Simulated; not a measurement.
Step 5 of a relaxation of a melt-quenched model of amorphous Hf18O37Ba. It is a model cell: composition and starting density were chosen by hand, and all elements were melted together.

```xyz
56
Lattice="9.1459 -0.1779 -0.2773 -0.1779 9.1568 0.2554 -0.2773 0.2554 8.8457" Properties=species:S:1:pos:R:3 pbc="T T T"
Hf     5.6548     4.4048     3.5656
Hf     7.4686     1.7386     6.3123
Hf     2.9652     5.0798     7.9639
Hf     0.4353     0.8173     4.3220
Hf     0.8114     7.4722     6.8338
Hf     4.2525     2.2535     5.5997
Hf     0.0544     1.8783     1.3886
Hf     4.4801     6.9367     1.8656
Hf     1.2564     7.9328     1.8389
Hf     7.3444     7.2759     4.4853
Hf     0.3469     5.1812     0.5413
Hf     6.4596     1.0489     2.8357
Hf     5.2545     0.9247     8.5648
Hf     3.3062     2.3573     1.8817
Hf     6.2602     3.9979     0.2654
Hf     3.8452     7.6666     4.8368
Hf     6.2081     7.1729     7.5801
Hf     1.6065     1.8760     7.4756
O      0.3015     7.7751     4.7764
O      3.0318     6.0983     0.7123
O      4.3391     0.5473     4.6283
O      4.1664     3.3610     0.2685
O     -0.1309     9.0775     2.6342
O      3.7637     3.2199     3.7999
O      0.4672     7.7369     8.8172
O      5.8050     2.9363     2.1751
O      5.6007     7.2536     5.6543
O      0.9136     5.4444     7.4772
O      5.2940     7.7862     0.2053
O      7.3497     5.3181     4.1342
O      1.6630     3.4887     0.7812
O      4.9426     5.5054     7.6732
O      6.0099     2.6892     7.5523
O      4.5862     0.8007     1.5643
O      0.2004     2.4460     5.7557
O      8.2083     3.4806     0.7571
O      1.6691     1.9001     3.0979
O      5.7463     5.3831     1.7367
O      2.9414     7.9265     2.9575
O      2.7634     6.8465     6.3062
O      6.3665     9.3017     7.3464
O      3.6445     1.2037     7.3359
O      6.1322     2.7701     4.9532
O      1.9959     0.9046     0.6506
O      1.4411     0.3087     6.2059
O      8.3021     2.0292     2.9896
O      7.5722     0.3102     4.6335
O      0.6262     6.0834     2.2997
O      7.9413     7.0968     6.4489
O      7.2989     5.8481     8.6226
O      7.1770     0.8918     0.9552
O      5.9185     8.0753     3.1287
O      4.2671     5.9032     3.7803
O      2.6956     3.4615     6.5322
O      8.7799     1.7300     7.8739
Ba     0.9662     4.4243     4.4619
```

Computed with PBE, scalar-relativistic without spin-orbit coupling (plane waves to 420 eV, PAW). Sampling: the zone centre alone; Fermi-Dirac width 0.02 eV; no spin polarisation.

Question: List the forces that the calculation returns.

Answer: 
```csv
atom,Fx,Fy,Fz
Hf1,-0.06,-0.08,-0.03
Hf2,-0.05,-0.03,-0.15
Hf3,0.26,-0.06,0.11
Hf4,0.05,0.16,-0.04
Hf5,-0.01,-0.01,-0.02
Hf6,0.05,0.04,-0.16
Hf7,0.16,0.01,0.00
Hf8,0.11,0.06,0.10
Hf9,0.08,0.05,0.01
Hf10,0.17,-0.03,-0.04
Hf11,0.05,0.01,0.27
Hf12,-0.01,0.05,-0.04
Hf13,0.02,-0.01,0.14
Hf14,-0.06,-0.18,-0.19
Hf15,-0.02,-0.06,0.07
Hf16,0.03,0.05,-0.14
Hf17,0.09,0.11,-0.07
Hf18,0.04,-0.04,0.07
O19,-0.06,-0.02,0.08
O20,-0.02,0.02,-0.16
O21,-0.01,-0.07,0.05
O22,0.01,0.05,-0.03
O23,0.02,-0.01,0.03
O24,0.02,0.10,0.27
O25,-0.04,-0.03,-0.09
O26,0.07,0.04,-0.03
O27,-0.07,-0.09,0.04
O28,0.02,0.02,-0.14
O29,-0.02,-0.06,-0.01
O30,-0.08,-0.01,0.02
O31,-0.08,0.01,0.04
O32,-0.12,-0.03,-0.07
O33,0.00,0.02,0.03
O34,0.03,0.03,0.03
O35,-0.20,-0.40,0.22
O36,-0.09,-0.02,-0.02
O37,-0.13,-0.01,0.06
O38,-0.02,0.02,-0.05
O39,-0.03,-0.05,-0.02
O40,-0.09,-0.08,0.00
O41,0.00,-0.03,0.07
O42,-0.03,0.06,-0.05
O43,0.11,-0.05,0.07
O44,0.03,-0.08,0.00
O45,-0.04,0.05,0.07
O46,-0.01,-0.08,0.08
O47,0.05,0.04,-0.03
O48,-0.09,-0.06,-0.04
O49,-0.02,0.00,-0.02
O50,-0.01,0.04,0.02
O51,-0.03,0.08,0.08
O52,-0.05,-0.04,-0.01
O53,0.09,0.07,0.03
O54,0.00,-0.04,-0.02
O55,-0.05,0.00,-0.04
Ba56,0.02,0.56,-0.37
```
(forces in eV/Å)
